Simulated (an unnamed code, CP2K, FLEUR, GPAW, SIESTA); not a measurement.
# Code comparison for K3Sr (P6_3/mmc, 8 atoms in the cell)

Self-consistent single point.

```xyz
8
Lattice="9.0596 0.0000 0.0000 -4.5298 7.8458 0.0000 0.0000 0.0000 7.3905" Properties=species:S:1:pos:R:3 pbc="T T T"
K      2.2823     1.3177     5.5428
K      2.2475     6.5281     1.8476
K      0.0000     2.6353     1.8476
K      4.5298     5.2105     5.5428
K      6.7773     1.3177     5.5428
K     -2.2475     6.5281     1.8476
Sr     4.5298     2.6153     1.8476
Sr     0.0000     5.2305     5.5428
```

Shared settings, as the unnamed code writes them: kpoints.mp_grid.grid = 2 2 2; scf.occupations.method = fermi_dirac; scf.occupations.width = 0.136 eV. Potentials and cutoffs stand in the table.

| code | model | pressure (GPa) | largest force (eV/Å) | cutoff |
|---|---|---|---|---|
| CP2K | LDA (Pade form), GPW, DZVP-MOLOPT-PBE-GTH basis, GTH-PBE potentials (POTENTIAL_UZH) | -0.29 | 0.008 | grid 500 Ry |
| GPAW | LDA (Perdew-Wang 92), GPAW PAW datasets LDA (gpaw-data 1.0.1) | -0.44 | 0.011 | 600 eV |
| SIESTA | LDA PW92, numerical atomic orbitals TZP, PseudoDojo LDA standard norm-conserving potentials (rewritten from UPF to PSML) | 0.22 | 0.040 | grid 350 Ry |
| FLEUR | LDA (Perdew-Zunger), all-electron FLAPW (FLEUR), scalar-relativistic valence | – | 0.012 | Kmax 3.8 1/bohr |
| unnamed code | LDA (PW92), PAW files made with PBE | -0.43 | 0.012 | 420 eV |

A dash marks a value that a program does not give, or that is left out as unsure.

The spread over the programs that give each value: pressure within 0.66 GPa; largest force within 0.032 eV/Å.

CP2K and SIESTA use small atom-centred bases, whose incompleteness enters pressures, forces and empty levels differently from a plane-wave cutoff. FLEUR treats all electrons, but the usual bases taken here (sphere radii, linearisation, local orbitals, empty states) were not tested for convergence, so the values are no reference for the others. The unnamed code's pressure is given at a fixed set of plane waves, as the other plane-wave codes print theirs.

The shared mesh is coarse (it stands for a supercell whose shortest vector is 15 Å), so the values are not converged in it.

The starting cell comes from a database of computed structures (which also holds hypothetical and non-ambient phases and stackings), without a prior relaxation at this level. Its lattice was rescaled by a random factor within 2.5 % of one.

Keys are those of the unnamed code.
